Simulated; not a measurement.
Defect migration in fcc Cu: Pt-vacancy pair (Pt on one host Cu site, one Cu site vacant), neutral cell. The step: direct exchange of Pt with the vacancy (Pt-vacancy distance between ideal sites 2.57 Å throughout); the atom moves 2.43 Å along (0.00, 0.47, 0.47) of the unit cell; the moving atom starts with neighbours 4 Cu at 2.58, 2 Cu at 2.60, 4 Cu at 2.63, Cu at 2.64 Å and ends with 4 Cu at 2.58, 2 Cu at 2.60, 4 Cu at 2.63, Cu at 2.64 Å. DFT values are from the program (plane-wave PAW, 420 eV unless said) in a cell of 32 host sites, spin-restricted, static, with no finite-size correction. Forms of the defect that were not tried may lie lower. For the PBE band: the saddle point's order was not checked, and it lies on a symmetry element of the cell, where a band can be held. The 2×2×2 mesh is too coarse for a converged barrier in this metal, as the two PBE rows show, so the r2SCAN value is to be compared with PBE on that same mesh only and isn't a converged r2SCAN barrier.

```json
[
 {"Level": "CHGNet universal potential (has no charge state), its own band", "Forward barrier (eV)": "0.72", "Cost of the band or of the saddle's single point": "-"},
 {"Level": "PBE, a 2×2×2 k-point mesh shifted by half a step, band relaxed", "Forward barrier (eV)": "0.86", "Cost of the band or of the saddle's single point": "around 30 core-minutes (rough)"},
 {"Level": "PBE, a 4×4×4 k-point mesh shifted by half a step, same geometries", "Forward barrier (eV)": "1.07", "Cost of the band or of the saddle's single point": "about 11 core-minutes (a rough figure)"},
 {"Level": "r2SCAN at 500 eV, a 2×2×2 k-point mesh shifted by half a step, same geometries", "Forward barrier (eV)": "(withheld)", "Cost of the band or of the saddle's single point": "very roughly 5 core-minutes"}
]
```

Question: Fill in the missing entries.

Answer: 
- r2SCAN at 500 eV, a 2×2×2 k-point mesh shifted by half a step, same geometries, Forward barrier (eV): 0.89

The program is an electronic-structure code.
